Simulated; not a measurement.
KNbO3, response to strain

The parent structure is KNbO$_{3}$ in the cubic perovskite structure (space group Pm-3m, No. 221; a = 4.027 Å). Axes: x, y, z lie along the cube axes.

Strains are applied to the cell and any free atomic positions relax; under biaxial strain the out-of-plane vector relaxes too.

Levels (PAW, earlier PAW set): PBE (420 eV, no SOC); r2SCAN (500 eV, no SOC).

The base cell above is that of PBE; each level relaxes its own structures.

```csv
case,"shift of the gap caused by the change, PBE","shift of the gap caused by the change, r2SCAN"
"biaxial strain −0.99 %, plane normal [001], relaxed out of plane",+0.02 eV,+0.03 eV
"biaxial strain +0.66 %, plane normal [001], relaxed out of plane",-0.04 eV,-0.04 eV
"biaxial strain +1.98 %, plane normal [001], relaxed out of plane",-0.11 eV,-0.12 eV
"biaxial strain +1.19 %, plane normal [110], relaxed out of plane",-0.07 eV,-0.08 eV
isotropic strain −1.17 %,+0.07 eV,+0.08 eV
isotropic strain +1.50 %,-0.09 eV,-0.11 eV
isotropic strain +5.32 %,-0.32 eV,-0.38 eV
"strain tensor (xx, yy, zz, yz, xz, xy) = (+2.86, +1.15, −1.99, +1.13, −0.43, +0.83) %",-0.13 eV,-0.15 eV
```

The two levels differ by at most about 0.06 eV. They put the cases in the same order.

No phonon test of stability was made. Many cubic perovskites are stable only at high temperature; tilts and polar distortions were not tested. This is not the structure that KNbO3 has at room temperature and ambient pressure.
